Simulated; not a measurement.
Starting structure for the (10-13) surface of hcp Lu in its 1x1 cell, outermost plane spacing 0.26 Å in the ideal cut (one of several cuts of this face).

```
CELL_PARAMETERS angstrom
      3.50679     0.00000     0.00000
     -1.75339    10.62362     0.00000
      0.00000     0.00000    26.00000
ATOMIC_POSITIONS crystal
  Lu 0.26263 0.52527 0.31477
  Lu 0.49220 0.98441 0.32478
  Lu 0.64005 0.28010 0.37485
  Lu 0.86962 0.73924 0.38486
  Lu 0.01747 0.03494 0.43492
  Lu 0.24704 0.49408 0.44493
  Lu 0.39489 0.78977 0.49499
  Lu 0.62446 0.24891 0.50501
  Lu 0.77231 0.54461 0.55507
  Lu 0.00188 0.00375 0.56508
  Lu 0.14972 0.29945 0.61514
  Lu 0.37929 0.75859 0.62515
  Lu 0.52714 0.05428 0.67522
  Lu 0.75671 0.51342 0.68523
```

These are PBE (plane waves to 420 eV, PAW) values and carry that method's errors.

Model: 14-atom slab, 9.6 Å thick at the start (thin: gaps and levels are the slab's own), 11x4x1 mesh, Fermi-Dirac 0.1 eV, dipole correction, all atoms relaxed; held to the part of the start's symmetry that mesh and held atoms allow; no spin, no spin-orbit, no U.

Problem. Which atoms move most when this structure relaxes, how far, and what energy is gained?

Solution. the energy falls by 0.15 eV. Moves over a fifth of the largest (Å, atoms counted from 1):

| atom | Δx | Δy | Δz |
|---|---|---|---|
| Lu2 | 0.00 | -0.30 | 0.09 |
| Lu13 | 0.00 | 0.30 | -0.09 |
| Lu1 | 0.00 | 0.17 | 0.11 |
| Lu14 | 0.00 | -0.17 | -0.11 |
| Lu4 | 0.00 | -0.03 | 0.18 |
| Lu11 | 0.00 | 0.03 | -0.18 |
| Lu3 | 0.00 | 0.00 | -0.11 |
| Lu12 | 0.00 | 0.00 | 0.11 |
| Lu7 | 0.00 | 0.03 | 0.09 |
| Lu8 | 0.00 | -0.03 | -0.09 |
| Lu5 | 0.00 | 0.00 | -0.07 |
| Lu10 | 0.00 | 0.00 | 0.07 |

Path of the relaxation:

```tsv
step	E − E_final (eV)	largest force component (eV/Å)
1	0.153	0.350
2	0.033	0.088
3	0.013	0.061
4	0.001	0.024
5	0.000	0.011
```
